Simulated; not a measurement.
Run on CoO (R3m, 4 atoms in the cell): relaxation of the atoms.

Level of theory: PBE, PAW files (plane waves).

The change in words: one atom moved by 0.15 angstrom; relax: default → atoms; relax.f_tol: default → 0.002 eV/Å. Reference geometry:
```
CELL_PARAMETERS angstrom
      4.23870     2.11935     2.11935
      2.11935     4.23870     2.11935
      2.11935     2.11935     4.23870
ATOMIC_POSITIONS crystal
  Co 0.00000 0.00000 0.00000
  Co 0.50000 0.50000 0.50000
  O  0.25000 0.25000 0.25000
  O  0.75000 0.75000 0.75000
```
Moments meant for the start (each program seeds them in its own way; μB, in the order of the atoms Co Co O O): 3.0 -3.0 0.0 0.0.

Reference input (self-consistent single point, DFT, PBE, plane waves, PAW files): basis.ecutwfc = 420 eV; kpoints.mp_grid.grid = 10 10 10; hamiltonian.xc = pbe; hamiltonian.pseudopotentials = {kind: paw} (the program's default PAW files); magnetization.spin_polarized = true; scf.occupations.method = fermi_dirac; scf.occupations.width = 0.05 eV. This run's input differs from it in these lines:

```diff
@@ -6,3 +6,3 @@
   atoms:
-    - { symbol: Co, position: [0.000000, 0.000000, 0.000000], spin: 3.0 }
+    - { symbol: Co, position: [0.010216, 0.010216, 0.010216], spin: 3.0 }
     - { symbol: Co, position: [0.500000, 0.500000, 0.500000], spin: -3.0 }
@@ -26,2 +26,4 @@
     width: 0.05 eV
+relax:
+  f_tol: 0.002
 output:
```

Output, abridged:

```
   [... SCF lines of the steps left out ...]
relax step   1: F+E_penalty+E_count = -11384.42530922 eV  Δ(F+E_penalty+E_count) = +0.000e0 eV  max|allowed force component| = 8.414e-1 eV/Å  Δτ_max = 0.0000 Å  (23 SCF iters, dr2 threshold 1.00e-7 eV, accepted)
relax step   2: F+E_penalty+E_count = -11384.49345639 eV  Δ(F+E_penalty+E_count) = -6.815e-2 eV  max|allowed force component| = 5.432e-1 eV/Å  Δτ_max = 0.0392 Å  (15 SCF iters, dr2 threshold 4.43e-5 eV, accepted)
relax step   3: F+E_penalty+E_count = -11384.54177879 eV  Δ(F+E_penalty+E_count) = -4.832e-2 eV  max|allowed force component| = 3.434e-3 eV/Å  Δτ_max = 0.0733 Å  (13 SCF iters, dr2 threshold 1.84e-5 eV, accepted)
relax step   4: F+E_penalty+E_count = -11384.54178228 eV  Δ(F+E_penalty+E_count) = -3.494e-6 eV  max|allowed force component| = 3.125e-3 eV/Å  Δτ_max = 0.0000 Å  (13 SCF iters, accepted)
relax step   5: F+E_penalty+E_count = -11384.54178452 eV  Δ(F+E_penalty+E_count) = -2.237e-6 eV  max|allowed force component| = 6.272e-5 eV/Å  Δτ_max = 0.0006 Å  (12 SCF iters, accepted)
the relaxation is at rest under the 6 symmetry operations that the run kept from its start: a minimum is not shown …
the relaxation's final electronic state is not compared with the one that a single-point calculation of its input finds at the relaxed geometry …
Magnetization: -0.0000 μB (23.0000 up, 23.0000 down)
Absolute magnetization: 5.1154 μB (∫|ρ↑−ρ↓|, with the PAW one-centre terms)
Spin contamination: 2.4878 ħ² per cell (⟨S²⟩ above its minimum at these occupations)
   [... lines left out ...]
Free energy (F): -11384.541785 eV
Fermi energy:    14.157555 eV
   [... lines left out ...]
  atoms:
    - { symbol: Co, position: [0.0025537915624349945, 0.0025537915624349945, 0.002553791562434995] }
    - { symbol: Co, position: [0.5025538187179409, 0.5025538187179409, 0.502553818717941] }
    - { symbol: O, position: [0.2525536175929881, 0.2525536175929881, 0.2525536175929881] }
    - { symbol: O, position: [0.7525547721266359, 0.7525547721266359, 0.7525547721266359] }
```

The run converged. 

Summary of the result:
```
Property                                                 Result
-----------------------------------------------  --------------
Free energy E − TS (on the zero of these files)  -11384.5418 eV
Fermi level (on the code's own zero)                   14.16 eV
Pressure                                              -1.30 GPa
Size of the cell's spin moment                          0.00 μB
Relaxation steps                                              5
```

The starting cell has typed, rounded lattice constants, without a prior relaxation at this level. Its lattice was rescaled by up to half a per cent. For this run, on top of that: one atom moved by 0.15 angstrom. The magnetic order is the one reached from the typed start; others were not searched systematically. The relaxation keeps the symmetry of its start, so its end need not be a minimum. The program's pressure includes its estimate of the finite-basis (Pulay) stress. Without the estimate this run gives -1.86 GPa.

Cost on one core of a shared machine: roughly 2 min.

Keys are those of the program.
